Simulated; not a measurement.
A structure of (ScN)7/(ZrC)7 rock salt (110) superlattice on ScN off equilibrium:

```yaml
crystal:
  lattice:
    - [3.19008, 0.00000, 0.00000]
    - [0.00000, 4.51134, 0.00000]
    - [0.00000, 0.00000, 23.12846]
  atoms:
    - { symbol: Sc, position: [0.00000, 0.00000, 0.00000] }
    - { symbol: N, position: [0.00000, 0.50000, 0.00000] }
    - { symbol: Sc, position: [0.50000, 0.50000, 0.06896] }
    - { symbol: N, position: [0.50000, 0.00000, 0.06896] }
    - { symbol: Sc, position: [0.00000, 0.00000, 0.13793] }
    - { symbol: N, position: [0.00000, 0.50000, 0.13793] }
    - { symbol: Sc, position: [0.50000, 0.50000, 0.20689] }
    - { symbol: N, position: [0.50000, 0.00000, 0.20689] }
    - { symbol: Sc, position: [0.00000, 0.00000, 0.27586] }
    - { symbol: N, position: [0.00000, 0.50000, 0.27586] }
    - { symbol: Sc, position: [0.50000, 0.50000, 0.34482] }
    - { symbol: N, position: [0.50000, 0.00000, 0.34482] }
    - { symbol: Sc, position: [0.00000, 0.00000, 0.41379] }
    - { symbol: N, position: [0.00000, 0.50000, 0.41379] }
    - { symbol: Zr, position: [0.50000, 0.50000, 0.48522] }
    - { symbol: C, position: [0.50000, 0.00000, 0.48522] }
    - { symbol: Zr, position: [0.00000, 0.00000, 0.55911] }
    - { symbol: C, position: [0.00000, 0.50000, 0.55911] }
    - { symbol: Zr, position: [0.50000, 0.50000, 0.63300] }
    - { symbol: C, position: [0.50000, 0.00000, 0.63300] }
    - { symbol: Zr, position: [0.00000, 0.00000, 0.70689] }
    - { symbol: C, position: [0.00000, 0.50000, 0.70689] }
    - { symbol: Zr, position: [0.50000, 0.50000, 0.78079] }
    - { symbol: C, position: [0.50000, 0.00000, 0.78079] }
    - { symbol: Zr, position: [0.00000, 0.00000, 0.85468] }
    - { symbol: C, position: [0.00000, 0.50000, 0.85468] }
    - { symbol: Zr, position: [0.50000, 0.50000, 0.92857] }
    - { symbol: C, position: [0.50000, 0.00000, 0.92857] }
```

Computed with PBE (plane waves to 420 eV, PAW). Scalar-relativistic, without spin–orbit coupling. Its k-point mesh 12×8×2, Fermi–Dirac width 0.05 eV.

Task: What forces act on the atoms (eV/Å, in the order given), and what is the pressure?

Result: 
```csv
atom,Fx,Fy,Fz
Sc1,0.000,0.000,0.329
N2,0.000,0.000,-0.284
Sc3,0.000,0.000,0.198
N4,0.000,0.000,0.073
Sc5,0.000,0.000,-0.016
N6,0.000,0.000,-0.086
Sc7,0.000,0.000,0.000
N8,0.000,0.000,0.000
Sc9,0.000,0.000,0.016
N10,0.000,0.000,0.086
Sc11,0.000,0.000,-0.198
N12,0.000,0.000,-0.073
Sc13,0.000,0.000,-0.329
N14,0.000,0.000,0.284
Zr15,0.000,0.000,0.001
C16,0.000,0.000,0.400
Zr17,0.000,0.000,-0.061
C18,0.000,0.000,-0.148
Zr19,0.000,0.000,0.014
C20,0.000,0.000,0.027
Zr21,0.000,0.000,0.000
C22,0.000,0.000,0.000
Zr23,0.000,0.000,-0.014
C24,0.000,0.000,-0.027
Zr25,0.000,0.000,0.061
C26,0.000,0.000,0.148
Zr27,0.000,0.000,-0.001
C28,0.000,0.000,-0.400
```

Pressure: 7.97 GPa.
